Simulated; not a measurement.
# What pressure −2 GPa does to Na2CO3

Consider Na$_{2}$CO$_{3}$ (space group P6_3/mmc, No. 194; a = 5.276 Å, c = 6.355 Å; a cell from a computed database, its experimental status unchecked).

One thing is altered: a negative pressure, −2 GPa.

Method: PBE/PAW, spin-orbit coupling left out. Γ-centred 6×6×4 mesh, Fermi–Dirac width 0.05 eV.

| quantity | base | changed | shift |
|---|---|---|---|
| volume per atom | 12.76 Å³ | 13.57 Å³ | +0.802 Å³ |
| density | 2.30 g/cm³ | 2.16 g/cm³ | -0.14 g/cm³ |
| lattice parameter a | 5.276 Å | 5.326 Å | +0.0505 Å |
| c/a ratio | 1.205 | 1.244 | +0.0396 |
| shortest interatomic distance | 1.296 Å | 1.300 Å | +0.0033 Å |
| enthalpy H = E + PV relative to the base's energy | – | -0.16 eV/atom | – |
| band gap | 3.18 eV | 2.97 eV | -0.21 eV |
| gap character | direct at Γ | direct at Γ | – |
| mean gap deformation potential ΔEg/Δln V | – | -3.5 eV | – |
| electron mass | 0.61 mₑ (at Γ) | 0.62 mₑ (at Γ) | – |
| valence-band top at Γ (three highest levels, from the VBM) | 0.00, -0.10, -1.70 eV | 0.00, -0.07, -1.67 eV | – |

Final structure:

```
Na2CO3
1.0
    5.32602     0.00000     0.00000
   -2.66301     4.61247     0.00000
    0.00000     0.00000     6.62679
Na C O
4 2 6
Direct
  0.33333   0.66667   0.25000
  0.66667   0.33333   0.75000
  0.00000   0.00000   0.50000
  0.00000   0.00000   0.00000
  0.66667   0.33333   0.25000
  0.33333   0.66667   0.75000
  0.80756   0.61513   0.25000
  0.19244   0.38487   0.75000
  0.19244   0.80756   0.75000
  0.80756   0.19244   0.25000
  0.38487   0.19244   0.25000
  0.61513   0.80756   0.75000
```

Load acts through the strain it causes; cell and atoms are relaxed under it. Effective masses come from finite differences of ±0.01 Å⁻¹. No phonon test of stability was made.
